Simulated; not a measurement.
## CsSrF3, pressure series

Base system: CsSrF3 in the cubic perovskite structure (space group Pm-3m, No. 221; a cell from a computed database, its experimental status unchecked).

```
CELL_PARAMETERS angstrom
      4.76487     0.00000     0.00000
      0.00000     4.76487     0.00000
      0.00000     0.00000     4.76487
ATOMIC_POSITIONS crystal
  Cs 0.00000 0.00000 0.00000
  Sr 0.50000 0.50000 0.50000
  F  0.00000 0.50000 0.50000
  F  0.50000 0.00000 0.50000
  F  0.50000 0.50000 0.00000
```

Cell and atoms are relaxed at each pressure.

Method: r2SCAN (PAW; 500 eV plane waves; no spin-orbit coupling), earlier PAW set.

Candidates:
(a) pressure 1.5 GPa
(b) pressure 3 GPa
(c) pressure 0.7 GPa
(d) pressure −1 GPa
(e) pressure 10 GPa

For the base:

The band gap comes out as 7.17 eV.

Task: Order them by band gap, lowest first.

Result: (d) pressure −1 GPa (7.07 eV), (c) pressure 0.7 GPa (7.23 eV), (a) pressure 1.5 GPa (7.30 eV), (b) pressure 3 GPa (7.40 eV), (e) pressure 10 GPa (7.76 eV)

Load acts through the strain it causes; cell and atoms are relaxed under it. Stability against distortions was not tested. Competing high-pressure phases were not computed. Many cubic perovskites are stable only at high temperature; tilts and polar distortions were not tested.
